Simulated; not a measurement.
Start of a relaxation of ZnSn(P,As)2 alloy cell SnZnAsP (chalcopyrite start), prepared with a machine-learned potential:

```
CELL_PARAMETERS angstrom
      5.82696     0.00000    -0.00992
      0.00000     5.82561     0.00000
     -0.01992     0.00000    11.70001
ATOMIC_POSITIONS crystal
  Zn 0.99289 0.00742 0.00732
  Zn 0.49281 0.50647 0.49059
  Zn 0.00711 0.50742 0.24268
  Zn 0.50720 0.00647 0.75941
  Sn 0.00640 0.99279 0.49370
  Sn 0.50941 0.49128 0.00651
  Sn 0.49059 0.99128 0.24349
  Sn 0.99359 0.49279 0.75630
  As 0.27493 0.25212 0.62495
  P  0.77354 0.75299 0.12514
  P  0.75159 0.22561 0.88273
  P  0.24841 0.72561 0.36727
  P  0.22646 0.25299 0.12486
  As 0.72507 0.75212 0.62505
  As 0.74904 0.27132 0.36534
  As 0.25096 0.77132 0.88466
```

These are PBE (plane waves to 420 eV, PAW) values and carry that method's errors. Scalar-relativistic, without spin–orbit coupling. Its k-point mesh 4×4×2, Fermi–Dirac width 0.01 eV.

Held fixed: nothing of the cell; free forces relaxed under 0.03 eV/Å.

Question: What does it relax into, and how much energy is released?

Answer: The energy falls by 0.050 eV, and the end has space group P2_1, which the start had and the run cannot lower.

```
CELL_PARAMETERS angstrom
      5.81425     0.00000    -0.00149
      0.00000     5.81793     0.00000
     -0.00301     0.00000    11.66936
ATOMIC_POSITIONS crystal
  Zn 0.99046 0.00681 0.00731
  Zn 0.49031 0.50702 0.49199
  Zn 0.00954 0.50681 0.24269
  Zn 0.50969 0.00702 0.75801
  Sn 0.00405 0.99291 0.49741
  Sn 0.50383 0.49388 0.00273
  Sn 0.49617 0.99388 0.24727
  Sn 0.99595 0.49291 0.75259
  As 0.27891 0.24821 0.62472
  P  0.76789 0.74836 0.12495
  P  0.75335 0.22847 0.88021
  P  0.24665 0.72847 0.36979
  P  0.23211 0.24836 0.12505
  As 0.72109 0.74821 0.62528
  As 0.75345 0.27435 0.37048
  As 0.24655 0.77435 0.87952
```
